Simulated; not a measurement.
Stacking variants in CrI3

Start from CrI$_{3}$ in the BiI3 type structure (space group R-3, No. 148; a = 6.818 Å, c = 19.478 Å (hexagonal axes); ferromagnetic; layered, stacked along the Cartesian z axis).

Each stacking is fully relaxed; a/√3 is a third of the long diagonal of a hexagonal layer's cell, and shifts in brackets are in units of the in-plane vectors.

Method: DFT with PBE-D3(BJ), PAW potentials and a 420 eV plane-wave cutoff, spin-orbit coupling left out.

Notes on the quantities. energy relative to the base: σ→0; gap character: in this cell's own zone, which can be folded.

| variant | volume per atom | energy relative to the base | gap character |
|---|---|---|---|
| base | 32.67 Å³ | 0 meV/atom | – |
| two layers a cell, second turned by 180° and shifted by a/√3 one way, start P6_3 | 35.67 Å³ | +26 meV/atom | indirect, K–Γ (80 % along) → k = (0, 0, 1/3) in the run's primitive reciprocal basis |
| two layers a cell, second shifted by a/√3 one way, start P-3 | 32.68 Å³ | 0 meV/atom | indirect, M → k = (0.167, 0.167, 1/3) in the run's primitive reciprocal basis |
| one layer a cell, next layer not shifted, start P-3 | 33.24 Å³ | +8 meV/atom | indirect, M → Γ |

The magnetic state is the one reached from the starting moments; the real material's order can differ, and small cells can't hold many antiferromagnetic ones. Spin-orbit coupling, missing from the scalar runs, can matter with I. Whether these cells are dynamically stable was not tested. Labels are those of the standard path for the cell's own space group.
